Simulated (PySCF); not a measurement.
PySCF 2.14.0, PBE0/def2-svp: F[Si@]1(Cl)CCOC1, 13 atoms. The geometry is a generated start, not checked to be a minimum at this level.

task: energy and gradient
method: pbe0
basis: def2-svp
mol.max_memory: 7000 MB
mf.init_guess: minao (default)
mf.DIIS: CDIIS (default)
mf.diis_space: 8 (default)
mf.conv_tol: 1e-09 (default)
mf.grids.level: 3 (default)
basis functions (reference run): 136
grid points (reference run): 167608

```xyz
13

F     -0.7167     1.8908    -1.4178
Si    -0.5859     1.1792     0.0058
Cl    -1.1456     2.3642     1.5593
C      1.1270     0.4343     0.2281
C      0.9369    -1.0227    -0.2309
O     -0.3195    -1.5249     0.2769
C     -1.3507    -0.5358     0.0097
H      1.3935     0.4538     1.2901
H      1.9074     0.9409    -0.3452
H      1.7442    -1.6601     0.1433
H      0.9238    -1.1039    -1.3256
H     -1.7885    -0.7682    -0.9664
H     -2.1261    -0.6475     0.7727
```

The reference run uses exact four-centre integrals. One run each, on a shared machine, so no times are given.

Settings tried, all else as in the reference:
- density fitting, auxbasis = autoaux
- density fitting
- density fitting of J alone, exact K
- density fitting, auxbasis = def2-universal-jfit

Question: Which settings reproduce the reference to 1.0 meV/atom in energy, 10 meV/Å in forces (largest component)?

Answer: Within it: density fitting; density fitting, auxbasis = autoaux; density fitting of J alone, exact K. Outside: density fitting, auxbasis = def2-universal-jfit.

| setting | energy against the reference | difference in forces (largest component) |
|---|---|---|
| density fitting | −0.12 meV/atom | 0.79 meV/Å |
| density fitting, auxbasis = autoaux | −0.052 meV/atom | 2.5 meV/Å |
| density fitting of J alone, exact K | −0.33 meV/atom | 0.53 meV/Å |
| density fitting, auxbasis = def2-universal-jfit | +1900 meV/atom | 730 meV/Å |

Total energies are compared; such shifts often cancel in part in energy differences. def2-universal-jfit is made for Coulomb alone and misses functions that exchange needs. Also tried and not ranked: density fitting, auxbasis = def2-universal-jkfit (same energy as a listed run); COSX exchange (sgx_fit, pjs) with fitted J, mf.with_df.grids_level_i = 1, mf.with_df.grids_level_f = 1 (gradient came out as NaN); COSX exchange (sgx_fit, pjs) with fitted J, mf.with_df.grids_level_i = 1, mf.with_df.grids_level_f = 2 (default) (gradient came out as NaN); COSX exchange (sgx_fit, pjs) with fitted J, mf.with_df.grids_level_i = 1, mf.with_df.grids_level_f = 3 (gradient came out as NaN); COSX exchange (sgx_fit, pjs) with fitted J, mf.with_df.grids_level_i = 1, mf.with_df.grids_level_f = 4 (gradient came out as NaN). The tolerance is a choice made for this comparison.
